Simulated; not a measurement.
The reference is YN in the rock salt structure (space group Fm-3m, No. 225; a = 4.8957 Å). Axes: x, y, z lie along the cube axes.

Structures relaxed with r2SCAN/PAW, without spin-orbit coupling.

Base:

Simulated powder pattern, Mo Kα, λ = 0.71073 Å (kinematic, ideal powder, no thermal factors, no anomalous dispersion; the 10 strongest lines at most, above 2 %, up to 2θ = 40°):

```tsv
2θ (°)	I/Imax (%)	hkl
14.45	100	(111)
16.69	95	(200)
23.70	69	(220)
27.86	53	(311)
29.13	24	(222)
33.76	11	(400)
36.89	23	(331)
37.89	31	(420)
```

After one change:

Simulated powder pattern, Mo Kα, λ = 0.71073 Å (kinematic, ideal powder, no thermal factors, no anomalous dispersion; the 10 strongest lines at most, above 2 %, up to 2θ = 40°):

```
2θ (°)  I/Imax (%)
------  ----------
14.37          100
16.53           65
16.78           31
23.46           24
23.64           46
27.62           36
27.93           17
28.98           24
36.79           15
37.50           10
```

Question: Name the change that was made.
(A) biaxial strain +2.00 %, plane normal [001], relaxed out of plane
(B) biaxial strain +2.50 %, plane normal [001], relaxed out of plane
(C) biaxial strain +1.50 %, plane normal [001], relaxed out of plane
(D) biaxial strain +1.00 %, plane normal [001], relaxed out of plane

Answer: D, biaxial strain +1.00 %, plane normal [001], relaxed out of plane. Its volume per atom is 14.89 Å³ against 14.67 Å³, and its space group is I4/mmm (No. 139).

Whether these cells are dynamically stable was not tested.
